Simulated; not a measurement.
A 33-atom cell of Cu interstitial started as a split pair with Cu in fcc Cu, charge 0, off equilibrium (a step of a relaxation). Method: PBE, PAW (plane waves to 420 eV). 6×6×6 shifted k-points, no spin polarisation. The relaxation began from host sites. No random moves were made, so the site's symmetry is held. Other starts of this defect can end lower.

```
33
Lattice="7.260 0.000 0.000 0.000 7.260 0.000 0.000 0.000 7.260" Properties=species:S:1:pos:R:3 pbc="T T T"
Cu     0.000     1.812     1.812
Cu     1.852     0.000     1.949
Cu     1.852     1.949     0.000
Cu     0.000     0.000     3.630
Cu     0.000     1.812     5.447
Cu     1.852     0.000     5.311
Cu     1.813     1.837     3.630
Cu     0.000     3.630     0.000
Cu     0.000     5.447     1.812
Cu     1.813     3.630     1.837
Cu     1.852     5.311     0.000
Cu     0.000     3.630     3.630
Cu     0.000     5.447     5.447
Cu     1.813     3.630     5.423
Cu     1.813     5.423     3.630
Cu     3.630     0.000     0.000
Cu     3.630     1.835     1.835
Cu     5.408     0.000     1.949
Cu     5.408     1.949     0.000
Cu     3.630     0.000     3.630
Cu     3.630     1.835     5.425
Cu     5.408     0.000     5.311
Cu     5.447     1.837     3.630
Cu     3.630     3.630     0.000
Cu     3.630     5.425     1.835
Cu     5.447     3.630     1.837
Cu     5.408     5.311     0.000
Cu     3.630     3.630     3.630
Cu     3.630     5.425     5.425
Cu     5.447     3.630     5.423
Cu     5.447     5.423     3.630
Cu    -1.166     0.000     0.000
Cu     1.166     0.000     0.000
```

### Question
Which atoms (counted from 1) feel the largest forces, and how much energy is released by the end of this relaxation?

### Answer

```csv
atom,Fx,Fy,Fz,size (eV/Å)
Cu32,4.81,0.00,0.00,4.81
Cu33,-4.81,0.00,0.00,4.81
```
Relaxation lowers the energy by 1.97 eV.
